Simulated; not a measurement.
Starting geometry of a relaxation of a model of amorphous Si20B4O46, as a machine-learned potential (CHGNet) left it. It is a model cell: composition and starting density were chosen by hand, and all elements were melted together.

```
B2O23Si10
1.0
   10.10487     0.00000     0.00000
    0.00000    10.10487     0.00000
    0.00000     0.00000    10.10487
Si B O
20 4 46
Cartesian
  1.96075   0.41966   9.41394
  6.73724   2.60512   4.96360
  4.24111  10.06119   7.33384
  5.89462   7.26604   4.27002
  2.36670   0.00508   2.39346
  3.74349   1.63225   4.69544
  0.18802   5.55314   3.64186
  4.68733   6.91707   6.97149
  6.92259   4.46055  10.05890
  5.07235   6.45556   1.26278
  1.51880   3.68053   5.55561
  7.56812   6.71414   8.18261
  8.36123   3.66892   2.53441
  8.61473   7.20265   5.51602
  7.56813   9.72563   4.54137
  2.13209   7.11975   1.78588
  7.77612   2.93091   7.78701
  2.14735   5.54616   7.82442
  0.67988   3.01415   8.26190
  9.46444   0.83981   2.39543
  7.85692  10.07077   0.52091
  1.23600   7.80202   9.33183
  6.82126   0.68469   8.47056
  6.88732   8.19374   0.04398
  1.36138   6.88996   8.31344
  7.29979   1.09103   5.12422
  7.74866   3.60150   1.04062
  5.68094   7.60601   0.27217
  6.16156   6.44634   7.44065
  1.91707   5.09859   6.26805
  2.66556   2.83953   4.79966
  0.99674   1.71176   9.17084
  3.46502   6.45863   1.13821
  3.44721   0.81109   3.30834
  6.17735   8.89766   4.22473
  9.39664   2.42695   2.69112
  5.51767   6.71008   2.80222
  0.44885   4.16333   4.44814
  1.66145   4.25746   8.72466
  3.73775   5.89593   7.81672
  2.53986   0.41392   0.82960
  9.06688   5.13862   2.65076
  5.14191   2.44933   4.74844
  6.60370   3.46320   8.80958
  4.69781   6.86237   5.32106
  8.73540   6.65545   7.05334
  7.80891   5.69661   9.43505
  9.22277   3.50071   8.29933
  1.11208   7.41155   0.54346
  0.84668   0.37993   2.81219
  3.72336   0.53545   5.90218
  2.54255   8.49431   2.57464
  8.46506   8.83275   5.57688
  7.29790   6.58744   4.76045
  5.58362   5.02118   0.68801
  3.26047   0.54842   8.46520
  1.48564   6.03909   2.80333
  4.25160   8.43775   7.35205
  7.22798   3.46269   3.67805
  8.99302   0.65140   0.82657
  7.45719   8.18828   8.88337
  7.61566   8.81039   1.03377
  7.90756   1.30770   7.90638
  1.16984   9.14337   9.02795
  6.82190   0.45513   9.82732
  7.27355   3.38806   6.29825
  0.94077   2.65563   6.68436
  5.73849   0.46770   7.67749
  9.91675   6.77369   4.65518
  8.44875   9.99424   3.21846
```

Calculation: PBE, scalar-relativistic without spin-orbit coupling (plane waves to 420 eV, PAW). Sampling: the zone centre alone; Fermi-Dirac width 0.02 eV; no spin polarisation. The cell may change its volume and shape.

Cut-offs for bonds: Si-Si 2.60 Å, Si-B 2.28 Å, Si-O 1.88 Å, B-B 1.97 Å, B-O 1.80 Å, O-O 1.58 Å. Two cations that share two anions don't count as bonded, nor two that share one unless they lie closer than Si-Si 2.38 Å, Si-B 2.09 Å, B-B 1.80 Å.

### Question
What does the relaxation do?

### Answer
The energy falls by 10 meV/atom in 14 steps, and the largest force component goes from 0.32 to 0.019 eV/Å. The run converged. The volume changes by +3.3 %, to 1065.5 Å³ (the energy change holds a step of up to some meV/atom where a fresh plane-wave basis is taken at the new cell). Stress components of up to 0.0 GPa stay. Mean coordination at one set of cut-offs (metal atoms count anions alone where O, N, F or Cl are present): Si 4.00 to 4.00, B 3.00 to 3.00, O 2.00 to 2.00.

### Question
Which 12 atoms move most, and how (Å, apart from the cell's own change and a common shift)?

### Answer

| atom | dx | dy | dz |
|---|---|---|---|
| O38 | 0.58 | 0.08 | -0.40 |
| O62 | -0.58 | 0.28 | 0.27 |
| O57 | -0.33 | 0.55 | -0.05 |
| O50 | -0.03 | -0.06 | -0.54 |
| O49 | 0.41 | -0.10 | -0.30 |
| O33 | 0.00 | -0.22 | 0.43 |
| B21 | -0.44 | 0.17 | 0.11 |
| O69 | -0.06 | -0.35 | 0.31 |
| O52 | 0.18 | 0.18 | -0.35 |
| O60 | -0.41 | 0.10 | 0.07 |
| O61 | -0.07 | -0.04 | 0.42 |
| O41 | 0.12 | 0.28 | -0.26 |
